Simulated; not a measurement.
Consider this model of molten W$_{16}$Si$_{12}$N$_{24}$. The frame is taken from the liquid, at a set temperature of 3300 K (mean kinetic temperature of the stretch 3592 K), run with the CHGNet potential and a short-range wall. N atoms were pushed apart under 1.9 Å during the dynamics, to hinder bonds among them. The volume is set by the preparation, not predicted. It is a model cell: composition and starting density were chosen by hand, and all elements were melted together. Formal charges leave 72 electrons over. Levels lie close to the Fermi energy in this frame, and no moments were tried. The stretch lasted under a few ps.

```xyz
52
Lattice="8.6009 0.0000 0.0000 0.0000 8.6009 0.0000 0.0000 0.0000 8.6009" Properties=species:S:1:pos:R:3 pbc="T T T"
W      4.6083     3.4484     1.2071
W      1.1500     5.9891     5.7195
W      5.1236     5.2468     3.5864
W      3.1815     7.5685     6.0880
W      6.8937     6.5638     2.6046
W      5.9374     2.6118     4.0514
W      3.4064     1.4291     3.1155
W      0.8892     2.6234     2.9127
W      7.9283     7.4915     4.9911
W      7.3257     0.8750     2.0814
W      1.0432     8.1660     2.8775
W      5.0656     1.8717     7.4702
W      8.5401     3.7069     5.8185
W      4.8030     4.7308     6.3825
W      7.4916     1.1687     7.7525
W      5.9672     7.7391     8.2648
Si     0.0427     4.6814     1.3052
Si     7.2265     3.9816     2.7200
Si     0.5421     6.6505     0.0297
Si     2.0318     5.1101     3.2782
Si     2.7685     5.6136     0.7474
Si     6.1702     5.1721     0.1702
Si     8.2216     1.5353     4.4112
Si     5.6316     8.4181     4.9264
Si     2.5474     3.5106     6.2139
Si     4.4975     7.1632     1.5409
Si     1.2577     2.0245     8.5023
Si     3.1439     1.5292     0.5323
N      6.0717     6.6680     4.6344
N      0.0847     6.2982     3.7386
N      5.1436     7.4224     6.5404
N      6.5689     8.4874     3.4580
N      6.4507     2.2385     0.4024
N      1.2217     7.6761     6.9662
N      6.6271     1.4066     5.8849
N      2.3080     0.2861     1.5307
N      6.7340     4.4069     6.1747
N      4.1689     0.9288     4.8753
N      7.8271     5.7480     0.0865
N      2.8781     2.0585     7.5625
N      4.4359     6.1766     8.3509
N      4.4430     0.2229     0.1349
N      3.4836     3.4020     3.1501
N      5.3087     1.7005     2.6055
N      7.8642     8.1864     0.1627
N      3.5321     6.2029     3.2305
N      2.9763     5.3598     6.5305
N      4.2690     2.9350     5.8016
N      1.7204     0.2080     4.5104
N      2.8342     3.9459     0.7485
N      1.5749     3.8810     4.6990
N      0.1063     2.8320     7.4590
```

All values below come from PBE, scalar-relativistic without spin-orbit coupling (plane waves to 420 eV, PAW). Sampling: one k-point at (1/4, 1/4, 1/4); Fermi-Dirac width 0.1 eV; no spin polarisation. One k-point is coarse where levels lie close to the Fermi energy, as here: forces can move by some tenths of an eV/Å on a denser mesh.

### Question
What static pressure (without the ions' kinetic part) does the frame have on this sampling and cutoff?

### Answer
6.38 GPa

### Question
Which atoms bear the largest forces, and how large is the r.m.s. force component?

### Answer
Si28 (7.29 eV/Å along [0.65, -0.54, 0.53]), Si19 (7.16 eV/Å along [0.57, 0.78, -0.27]), Si27 (5.56 eV/Å along [-0.93, 0.35, -0.13]), N39 (5.25 eV/Å along [-0.68, -0.73, -0.05]), W6 (5.14 eV/Å along [-0.38, 0.33, 0.87]), W9 (4.60 eV/Å along [-0.08, 0.84, 0.54]), W14 (4.48 eV/Å along [0.99, 0.14, 0.07]), N38 (4.29 eV/Å along [0.24, -0.97, -0.08]). The r.m.s. component is 1.80 eV/Å.
